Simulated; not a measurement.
## Effect of Co interstitial (started 2.05 Å from the nearest host atom), off-centre start on CoSi2

Consider a 9-atom supercell of CoSi$_{2}$ (space group Fm-3m, No. 225; a = 5.312 Å; non-magnetic) at its relaxed geometry.

Modification: a neutral Co interstitial (started 2.05 Å from the nearest host atom), off-centre start, atoms relaxed at fixed cell.

Computed with PBEsol/PAW, no spin-orbit coupling. Settings: 11×11×11 k-points, 0.05 eV Fermi–Dirac smearing.

The pressure goes from zero to 7.2 GPa and the final site of the added atom is 8 Si at 2.35–2.40 Å and 6 Co at 2.63 Å.

Cost of the whole job for the changed cell (relaxation, final SCF and bands): around 40 core-minutes (rough).

The magnetic state is the one reached from the starting moments; the real material's order can differ, and small cells can't hold many antiferromagnetic ones. In so small a cell the defect repeats every few ångströms: this is an ordered compound, not a dilute defect. The added atom started off the centre of the empty site (space group C2), and the cell relaxed to the higher symmetry P-3m1. Seeded moments were not kept for Co interstitial (started 2.05 Å from the nearest host atom) and the base. Spin-polarised in the final run: Co interstitial (started 2.05 Å from the nearest host atom); the other runs are not. An odd electron count without spin: CoSi2. The defect cell is spin-polarised and ends with 0.0 μB.
